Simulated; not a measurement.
SnSe (model structure, started from the zincblende type, F-43m, No. 216, 2 atoms in the cell), treated with HSE06 (plane waves, PAW).

Settings: plane-wave cutoff 520 eV, 8×8×8 k mesh, scalar-relativistic PAW data made under PBE.

Cell (relaxed at this level):

```cif
data_Se4Sn4
_chemical_formula_sum 'Se4 Sn4'
_space_group_name_H-M_alt 'F-43m'
_space_group_IT_number 216
_space_group_name_Hall 'F -4 2 3'
_cell_length_a 6.74109
_cell_length_b 6.74109
_cell_length_c 6.74109
_cell_angle_alpha 90.000
_cell_angle_beta 90.000
_cell_angle_gamma 90.000
loop_
_atom_site_label
_atom_site_type_symbol
_atom_site_symmetry_multiplicity
_atom_site_Wyckoff_symbol
_atom_site_fract_x
_atom_site_fract_y
_atom_site_fract_z
_atom_site_occupancy
Se1 Se 4 d 0.75000 0.75000 0.75000 1
Sn1 Sn 4 a 0.00000 0.00000 0.00000 1
```
(The calculation used a cell of 2 atoms; values per cell refer to that cell.)

Q: Give the computed elastic constants C11, C12 and C44. Is the cell mechanically stable?

A: 
* **C11**: 34.4 GPa
* **C12**: 33.4 GPa
* **C44**: -12.9 GPa

The cell is mechanically unstable: C44 is negative, so a shear strain lowers the energy. A Young modulus or Poisson ratio averaged from these constants would have no physical meaning.

Note: the relaxation could raise the start's symmetry but not lower it, so the cell can be a saddle point; the run passed through a metallic state, so it can have ended on another state than the lowest.

Spin–orbit coupling is not included.

The computed numbers hold no vibrational or temperature effects.

Computing time: very roughly 100 core-minutes.

A model structure was made by putting elements into a prototype or built by hand; it is no filed structure, need not be a known phase, and can be a saddle point held by its symmetry.

The program is a first-principles code.
